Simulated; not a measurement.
System: cubic perovskite RbZnF₃. Method: PBEsol (plane waves, PAW).

Run with plane-wave cutoff 520 eV, 8×8×8 k mesh, Fermi–Dirac smearing 0.01 eV, scalar-relativistic PAW data made under PBE.

Equation-of-state points:

```tsv
V (Å³/atom)	E − E_lowest (meV/atom)
13.010	13.80
13.287	5.88
13.564	1.41
13.841	0.00
14.118	1.32
14.394	5.06
14.671	10.96
```

Q: Estimate the bulk modulus and its pressure derivative from these points.

A: V0 = 13.840 Å³/atom, B0 = 78.8 GPa, B′ = 4.8 (fit to the energies at full precision).

Measured, for comparison: equilibrium volume per atom 14.01 Å³/atom (temperature not stated, not corrected to a static lattice; as tabulated in Moreira and Dias (2007), arXiv:cond-mat/0703451). Computed less measured: equilibrium volume per atom -1.2 %. A static lattice is as a rule a little smaller and stiffer than an uncorrected measurement, which can account for part of this in the equilibrium volume per atom.

Note: the relaxation could not lower the start's symmetry, so the cell can be a saddle point above a distorted one.

Static lattice: no zero-point or thermal effects.

The program is an electronic-structure code.
